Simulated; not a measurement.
Start from RbBr in the rock salt structure (space group Fm-3m, No. 225; a = 7.018 Å). Axes: x, y, z lie along the cube axes.

Structures relaxed with PBE (plane waves to 420 eV, PAW, no SOC).

Base:

Simulated powder pattern, Cu Kα1, λ = 1.54056 Å (kinematic, ideal powder, no thermal factors, no anomalous dispersion; the 8 strongest lines at most, above 2 %, up to 2θ = 90°):

| 2θ (°) | I/Imax (%) | hkl |
|---|---|---|
| 25.36 | 100 | (200) |
| 36.17 | 78 | (220) |
| 44.70 | 28 | (222) |
| 52.09 | 13 | (400) |
| 58.80 | 37 | (420) |
| 65.06 | 27 | (422) |
| 82.38 | 18 | (442) |
| 87.93 | 12 | (620) |

One thing is altered: biaxial strain +2.08 %, plane normal [111], relaxed out of plane (Cartesian); in-plane vectors clamped, the third vector and the atoms free.

Q: Where do the lines fall after the change?

A: 
Simulated powder pattern, Cu Kα1, λ = 1.54056 Å (kinematic, ideal powder, no thermal factors, no anomalous dispersion; the 8 strongest lines at most, above 2 %, up to 2θ = 90°):

```tsv
2θ (°)	I/Imax (%)	hkl
25.21	100	(200)
35.41	41	(2 0 -2)
36.49	37	(220)
43.97	22	(2 2 -2)
51.76	13	(400)
57.67	19	(4 0 -2)
59.16	18	(420)
64.28	14	(4 2 -2)
```

The indices refer to the base's conventional cell; one index is shown for lines that coincide. The space group is now R-3m (No. 166).

Whether these cells are dynamically stable was not tested.

The program is a code for electronic structure.
